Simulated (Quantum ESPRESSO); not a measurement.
# A self-consistent single point of SiS2 (Ibam, 6 atoms in the cell) with Quantum ESPRESSO

Computed with PBE, PseudoDojo standard norm-conserving (PBE) pseudopotentials (plane waves; Quantum ESPRESSO).

Input as run:

```fortran
&control
    calculation = 'scf'
    outdir = './tmp/'
    pseudo_dir = './'
    tprnfor = .true.
    tstress = .true.
/
&system
    ibrav = 11
    celldm(1) = 11.11247023
    celldm(2) = 1.7081666657
    celldm(3) = 0.9650969838
    nat = 6
    ntyp = 2
    ecutwfc = 60
    occupations = 'smearing'
    smearing = 'fd'
    degauss = 0.00147
/
&electrons
    conv_thr = 1.0d-10
    mixing_beta = 0.7
/
ATOMIC_SPECIES
Si    28.0850  Si.upf
S     32.0600  S.upf
ATOMIC_POSITIONS bohr
Si    0.00000000    0.00000000    8.04345862
Si    0.00000000    0.00000000    2.68115287
S    -3.31773911   -7.30330573    5.36230575
S    -2.23849600   -2.18766988    0.00000000
S    -3.31773911  -11.67864548    0.00000000
S    -2.23849600    2.18766988    5.36230575
K_POINTS automatic
6 6 6  0 0 0
```

The program printed (abridged):

```
     G-vector sticks info
     --------------------
     sticks:   dense  smooth     PW     G-vecs:    dense   smooth      PW
     Sum        2319    2319    671                70991    70991   11037

     bravais-lattice index     =           11
     lattice parameter (alat)  =      11.1125  a.u.
     unit-cell volume          =    1131.1053 (a.u.)^3
     number of atoms/cell      =            6
     number of atomic types    =            2
     number of electrons       =        32.00
     number of Kohn-Sham states=           20
     kinetic-energy cutoff     =      60.0000  Ry
     charge density cutoff     =     240.0000  Ry
     scf convergence threshold =      1.0E-10
     mixing beta               =       0.7000
     number of iterations used =            8  plain     mixing
     Exchange-correlation= PBE
                           (   1   4   3   4   0   0   0)

     crystal axes: (cart. coord. in units of alat)
               a(1) = (   0.500000   0.854083   0.482548 )
               a(2) = (  -0.500000   0.854083   0.482548 )
               a(3) = (  -0.500000  -0.854083   0.482548 )

     reciprocal axes: (cart. coord. in units 2 pi/alat)
               b(1) = (  1.000000  0.000000  1.036165 )
               b(2) = ( -1.000000  0.585423  0.000000 )
               b(3) = (  0.000000 -0.585423  1.036165 )

     ./Si.upf
     Pseudo is Norm-conserving + core correction, Zval =  4.0
     Using radial grid of 1510 points,  6 beta functions with:

     ./S.upf
     Pseudo is Norm-conserving + core correction, Zval =  6.0
     Using radial grid of 1148 points,  6 beta functions with:

     atomic species   valence    mass     pseudopotential
     Si                4.00    28.08500     Si( 1.00)
     S                 6.00    32.06000     S ( 1.00)

      8 Sym. Ops., with inversion, found ( 4 have fractional translation)

   Cartesian axes

     site n.     atom                  positions (alat units)
         1        Si     tau(   1) = (   0.0000000   0.0000000   0.7238227  )
         2        Si     tau(   2) = (   0.0000000   0.0000000   0.2412742  )
         3        S      tau(   3) = (  -0.2985600  -0.6572171   0.4825485  )
         4        S      tau(   4) = (  -0.2014400  -0.1968662   0.0000000  )
         5        S      tau(   5) = (  -0.2985600  -1.0509495   0.0000000  )
         6        S      tau(   6) = (  -0.2014400   0.1968662   0.4825485  )

     number of k points=    46  Fermi-Dirac smearing, width (Ry)=  0.0015
                       cart. coord. in units 2pi/alat
        k(    1) = (   0.0000000   0.0000000   0.0000000), wk =   0.0092593
        k(    2) = (   0.0000000  -0.0975705   0.1726942), wk =   0.0370370
        k(    3) = (   0.0000000  -0.1951410   0.3453884), wk =   0.0370370
   [... 43 lines left out ...]

     Dense  grid:    70991 G-vectors     FFT dimensions: (  64,  64,  64)

     Initial potential from superposition of free atoms

     starting charge      31.9986, renormalised to      32.0000

     Self-consistent Calculation

     iteration #  1     ecut=    60.00 Ry     beta= 0.70
     Davidson diagonalization with overlap
     ethr =  1.00E-02,  avg # of iterations =  4.0

     Threshold (ethr) on eigenvalues was too large:
     Diagonalizing with lowered threshold

     Davidson diagonalization with overlap
     ethr =  6.59E-04,  avg # of iterations =  2.2

     total energy              =    -105.19755304 Ry
     estimated scf accuracy    <       0.21503914 Ry

     iteration #  2     ecut=    60.00 Ry     beta= 0.70
     Davidson diagonalization with overlap
     ethr =  6.72E-04,  avg # of iterations =  2.0

     total energy              =    -105.23653225 Ry
     estimated scf accuracy    <       0.03497225 Ry

     iteration #  3     ecut=    60.00 Ry     beta= 0.70
     Davidson diagonalization with overlap
     ethr =  1.09E-04,  avg # of iterations =  4.0

     total energy              =    -105.24392068 Ry
     estimated scf accuracy    <       0.00493442 Ry

   [... 5 blocks of this kind left out ...]

     iteration #  9     ecut=    60.00 Ry     beta= 0.70
     Davidson diagonalization with overlap
     ethr =  1.18E-11,  avg # of iterations =  3.4

     total energy              =    -105.24508956 Ry
     estimated scf accuracy    <          5.6E-10 Ry

     iteration # 10     ecut=    60.00 Ry     beta= 0.70
     Davidson diagonalization with overlap
     ethr =  1.76E-12,  avg # of iterations =  3.2

     End of self-consistent calculation

          k = 0.0000 0.0000 0.0000 (  8851 PWs)   bands (ev):

   -12.3403 -10.4546  -9.9579  -9.8643  -5.5451  -3.9512  -2.7234  -1.8431
    -1.7443  -0.7684  -0.7389   0.1690   0.1970   0.9923   1.0727   1.4815
     5.4349   5.5618   5.5768   7.0504

          k = 0.0000-0.0976 0.1727 (  8871 PWs)   bands (ev):

   -12.2454 -10.6340  -9.9632  -9.8824  -5.3235  -3.9268  -2.5869  -2.0655
    -1.9424  -0.4894  -0.3915  -0.2151   0.2458   0.9710   1.0226   1.3614
     5.3709   5.7524   5.8288   6.8583

   [... 44 blocks of this kind left out ...]

     the Fermi energy is     2.3027 ev

!    total energy              =    -105.24508956 Ry
     estimated scf accuracy    <          5.4E-11 Ry
     smearing contrib. (-TS)   =      -0.00000000 Ry
     internal energy E=F+TS    =    -105.24508956 Ry

     The total energy is F=E-TS. E is the sum of the following terms:
     one-electron contribution =     -24.12803540 Ry
     hartree contribution      =      23.28775008 Ry
     xc contribution           =     -31.25206227 Ry
     ewald contribution        =     -73.15274196 Ry

     convergence has been achieved in  10 iterations

     Forces acting on atoms (cartesian axes, Ry/au):

     atom    1 type  1   force =     0.00000000   -0.00000000    0.00000000
     atom    2 type  1   force =    -0.00000000    0.00000000    0.00000000
     atom    3 type  2   force =    -0.01862819   -0.01804425    0.00000000
     atom    4 type  2   force =     0.01862819    0.01804425    0.00000000
     atom    5 type  2   force =    -0.01862819    0.01804425   -0.00000000
     atom    6 type  2   force =     0.01862819   -0.01804425    0.00000000

     Total force =     0.051869     Total SCF correction =     0.000018

          total   stress  (Ry/bohr**3)                   (kbar)     P=      -20.97
  -0.00011265  -0.00000000   0.00000000          -16.57       -0.00        0.00
  -0.00000000  -0.00010133  -0.00000000           -0.00      -14.91       -0.00
   0.00000000  -0.00000000  -0.00021369            0.00       -0.00      -31.43

   JOB DONE.
```

The run converged in 10 iterations.

The starting cell comes from a database of computed structures (which also holds hypothetical and non-ambient phases and stackings), without a prior relaxation at this level. Its lattice was rescaled by a random factor within 2.5 % of one.

Cost on one core of a shared machine: roughly 4 min.
